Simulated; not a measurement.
Output of an unnamed-code run (abridged):

```
WARN basis.ecutwfc = 420 eV, the default
WARN dft: RAYON_NUM_THREADS=1 ignored (pool sized by the plan → 1); use --threads N
Pseudopotentials: kind: paw
Pseudopotential: Cu, paw, valence charge 19
Pseudopotential: Sb, paw, valence charge 15
Crystal: 4 atoms, lattice volume = 61.118 Å³
Basis set: ecut = 420 eV, 1213 PW (Γ), exchange–correlation on 54×54×54 points (8 copies of the dense FFT grid, shifted against one another)
Bands: 44, of which v1, the nominal top of the filled ones, is band 36 counted from 1 (35 counted from 0)
Symmetry: 48 space group operations
Space group: Pm-3m (ITA 221), of the structure as read, at distance tolerance 3.9e-5 Å
k-points: 35 of 512
PAW frozen core: Cu, regenerated for the run's functional, and the local potential with it
PAW frozen core: Sb, regenerated for the run's functional, and the local potential with it
Initial density: superposition of atomic densities (chi_scale 0.1, normalization cell, long waves kept (reshape's long-wave potential 0.00 eV rms))
Initial wavefunctions: pseudopotential atomic-orbital guess
Eigensolver: davidson
Functional: x = pbesol(κ = 0.804, μ = 0.12345679012345678), c = pbesol(β = 0.046)
SCF iter   1: F=—  HF=-26176.267002 eV  |F-HF|=—  |Δ(HF+E_count)|=         —  Δρ=1.87e-1  dr2=1.37e1  ethr=3.10e-3  ⟨swp⟩=6.3  Hψ=5747  notcnv=0  defer=3
all-band conjugate gradients solve this SCF's bands
preconditioner: auto → Kerker (q_TF=auto, 2.804 Å⁻¹)
SCF iter   2: F=—  HF=-26174.504595 eV  |F-HF|=—  |Δ(HF+E_count)|=    1.76e0  Δρ=5.11e-2  dr2=1.40e0  ethr=3.10e-3  ⟨swp⟩=2.3  Hψ=2876  notcnv=0  defer=67
preconditioner: auto → Resta (q_TF=auto, 2.804 Å⁻¹)
SCF iter   3: F=—  HF=-26174.156298 eV  |F-HF|=—  |Δ(HF+E_count)|=   3.48e-1  Δρ=3.09e-2  dr2=5.10e-1  ethr=1.94e-3  ⟨swp⟩=2.0  Hψ=1990  notcnv=0  defer=70
SCF iter   4: F=—  HF=-26174.060796 eV  |F-HF|=—  |Δ(HF+E_count)|=   9.55e-2  Δρ=5.30e-3  dr2=1.47e-2  ethr=7.09e-4  ⟨swp⟩=2.0  Hψ=2187  notcnv=0  defer=70
SCF iter   5: F=—  HF=-26174.074725 eV  |F-HF|=—  |Δ(HF+E_count)|=   1.39e-2  Δρ=1.26e-3  dr2=4.36e-4  ethr=2.05e-5  ⟨swp⟩=2.0  Hψ=2644  notcnv=0  defer=70
SCF iter   6: F=—  HF=-26174.074962 eV  |F-HF|=—  |Δ(HF+E_count)|=   2.37e-4  Δρ=2.95e-4  dr2=3.97e-5  ethr=6.05e-7  ⟨swp⟩=2.1  Hψ=2318  notcnv=0  defer=70
SCF iter   7: F=—  HF=-26174.074965 eV  |F-HF|=—  |Δ(HF+E_count)|=   3.25e-6  Δρ=5.79e-5  dr2=2.26e-6  ethr=5.52e-8  ⟨swp⟩=2.0  Hψ=2730  notcnv=0  defer=70
SCF iter   8: F=—  HF=-26174.074973 eV  |F-HF|=—  |Δ(HF+E_count)|=   7.78e-6  Δρ=1.46e-5  dr2=1.37e-7  ethr=3.14e-9  ⟨swp⟩=2.3  Hψ=2012  notcnv=0  defer=70
SCF iter   9: F=-26174.074973 eV  HF=-26174.074973 eV  |F-HF|=4.62e-10  |Δ(HF+E_count)|=   2.70e-8  Δρ=1.82e-6  dr2=1.66e-9  ethr=1.39e-10  ⟨swp⟩=9.3  Hψ=6337  notcnv=0
SCF 1 converged in 9 iterations: F = -26174.074973 eV  dr2 = 1.66e-9
SCF converged after 9 iterations
Free energy (F): -26174.074973 eV
Harris-Foulkes:  -26174.074973 eV  (|F-HF|=4.62e-10)
Internal energy: -26174.074441 eV  (E = F + TS)
E sigma→0 (E₀):  -26174.074707 eV
Entropy (-TS):   -0.000532 eV (-0.133 meV/atom)
Fermi energy:    14.813562 eV
--- Per-component energies (eV) ---
  E_band       = -1290.123174
  E_kinetic    = 944.882154
  E_local      = -15979.673171  (includes V_loc(G=0)·N_el)
  E_nonlocal   = 3077.669335
  E_hartree    = 6805.466493
  E_xc         = -301.573100
  E_vxc        = -354.466668  (∫ρ·V_xc dr)
  E_paw        = -9811.527489  (= ΣΔE_a)
  E_vpaw       = -2589.472051  (= ΣTr[D̂ρ^β])
  E_aug_tail   = 0.002853  (compensation charges beyond the density's cutoff)
  E_ewald      = -10910.271978
  E_core_change = 0.950463  (= ΣΔE_core)
  E_smearing   = -0.000532  (= −TS)
  E_closure    = -0.000000  (closes the sum)
  Σ components = -26174.074973   (vs F -26174.074973, Δ=0.00e0)
--- Forces (eV/Å), atoms counted from 1 ---
  atom   1  Cu     0.00000000    -0.00000000    -0.00000000
   [... zero for the other atoms too ...]
  max |Σ_I F_I| component: 2.06e-28 eV/Å
--- Stress (GPa, compression-positive) ---
       -8.306034       0.000000       0.000000
       -0.000000      -8.306034       0.000000
        0.000000       0.000000      -8.306034
  P = ⅓ Tr σ = -8.3060 GPa (-83.060 kbar)
  The stress holds the Pulay correction. Without it, at fixed plane waves, as pw.x and ABINIT print it: P = -8.3979 GPa
--- Band table (eV; the first three rows and the last of 35) ---
  k-point 0: bands = ["-97.5633", "-97.5593", "-97.5593", "-55.1231", "-55.1231", "-55.1231", "-55.1176", "-55.1176", "-55.1176", "-55.0440", "-55.0440", "-55.0440", "-14.2987", "-14.2987", "-14.2881", "-14.2881", "-14.2881", "2.6204", "10.0995", [...]
  k-point 1: bands = ["-97.5631", "-97.5595", "-97.5593", "-55.1228", "-55.1228", "-55.1228", "-55.1177", "-55.1177", "-55.1176", "-55.0443", "-55.0441", "-55.0441", "-14.2985", "-14.2964", "-14.2884", "-14.2884", "-14.2881", "2.7503", "9.9769", [...]
  k-point 2: bands = ["-97.5628", "-97.5598", "-97.5593", "-55.1221", "-55.1221", "-55.1221", "-55.1181", "-55.1181", "-55.1177", "-55.0451", "-55.0445", "-55.0445", "-14.2980", "-14.2910", "-14.2893", "-14.2893", "-14.2879", "3.1165", "8.9263", [...]
  k-point 34: bands = ["-97.5606", "-97.5606", "-97.5606", "-55.1303", "-55.1303", "-55.1303", "-55.1085", "-55.1085", "-55.1085", "-55.0677", "-55.0356", "-55.0356", "-14.2959", "-14.2959", "-14.2959", "-14.2755", "-14.2755", "5.3685", "10.3808", [...]
```

The structure:

```xyz
4
Lattice="3.9390 0.0000 0.0000 0.0000 3.9390 0.0000 0.0000 0.0000 3.9390" Properties=species:S:1:pos:R:3 pbc="T T T"
Cu     1.9695     1.9695     0.0000
Cu     0.0000     1.9695     1.9695
Cu     1.9695     0.0000     1.9695
Sb     0.0000     0.0000     0.0000
```

Problem. What input produced this log?

Solution. Other spellings and defaults could give the same log, and not every line can be read from it. The input that was run (DFT, PBEsol, plane waves, PAW files made with PBE):

Unnamed-code input:
```yaml
# Cu3Sb
crystal:
  lattice:
    - [3.939042, 0.000000, 0.000000]
    - [0.000000, 3.939042, 0.000000]
    - [0.000000, 0.000000, 3.939042]
  atoms:
    - { symbol: Cu, position_ang: [1.969521, 1.969521, 0.000000] }
    - { symbol: Cu, position_ang: [0.000000, 1.969521, 1.969521] }
    - { symbol: Cu, position_ang: [1.969521, 0.000000, 1.969521] }
    - { symbol: Sb, position_ang: [0.000000, 0.000000, 0.000000] }
kpoints:
  mp_grid: { grid: [8, 8, 8] }
hamiltonian:
  xc: pbesol
  pseudopotentials: { paw: { folder: ./paw }, kind: paw }
scf:
  occupations: { method: gaussian, width: 0.0037 Ry }
output:
  forces: true
  eigenvalues: true
  stress: true
```

The starting cell comes from a database of computed structures (which also holds hypothetical and non-ambient phases and stackings), without a prior relaxation at this level. Its lattice was rescaled by a random factor within 2.5 % of one. Spin-orbit coupling is off. Spin polarisation is off. With a pressure of about -8 GPa the cell is away from its equilibrium volume at this level. The unnamed code's pressure includes its estimate of the finite-basis (Pulay) stress. The run gives no clean gap (levels at the Fermi energy touch, overlap or are partly filled at this smearing), which alone does not show that the compound is a metal.

The unnamed code is a program for electronic structure.
